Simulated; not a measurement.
AlN in the wurtzite type, held in plane at the (0001) lattices named and relaxed along the normal. Left out are strains over 5 % and unequal in-plane strains.

Levels used, each named beside its values: PBE (plane waves to 420 eV, PAW); r2SCAN (plane waves to 500 eV, PAW); PBE with spin-orbit coupling (plane waves to 420 eV, PAW); HSE06 (plane waves to 420 eV, PAW); HSE06 with spin-orbit coupling (plane waves to 420 eV, PAW). Geometries and values that name no level are of the first. Values not marked SOC have no spin–orbit coupling; PBE gaps are too small against experiment. HSE06 ran on meshes of its own (9×9×4, 6×6×3, 6×6×4); its edges and gaps are taken over the mesh and over extra points off it, mostly where PBE has its edges.

```json
[
 {"in-plane lattice of": "AlN -3 %", "in-plane strain (%)": "-3.000", "strain along the normal (%)": "1.56"},
 {"in-plane lattice of": "SiC", "in-plane strain (%)": "-1.220", "strain along the normal (%)": "0.65"},
 {"in-plane lattice of": "GaN -2 %", "in-plane strain (%)": "0.7500", "strain along the normal (%)": "withheld"},
 {"in-plane lattice of": "GaN -1 %", "in-plane strain (%)": "1.780", "strain along the normal (%)": "-1.03"},
 {"in-plane lattice of": "GaN", "in-plane strain (%)": "2.810", "strain along the normal (%)": "-1.69"},
 {"in-plane lattice of": "GaN +1 %", "in-plane strain (%)": "3.840", "strain along the normal (%)": "-2.39"},
 {"in-plane lattice of": "GaN +2 %", "in-plane strain (%)": "4.870", "strain along the normal (%)": "-3.18"}
]
```

**Question.** Fit y = a + b x to the rows shown by least squares, with x the second column and y the third, and predict the withheld row.

**Answer.** The fit gives a = -0.113 and b = -0.595, with a root-mean-square miss of 0.109 on the rows shown. At x = 0.7500 it predicts -0.56; the run gives -0.43, a miss of -0.13.
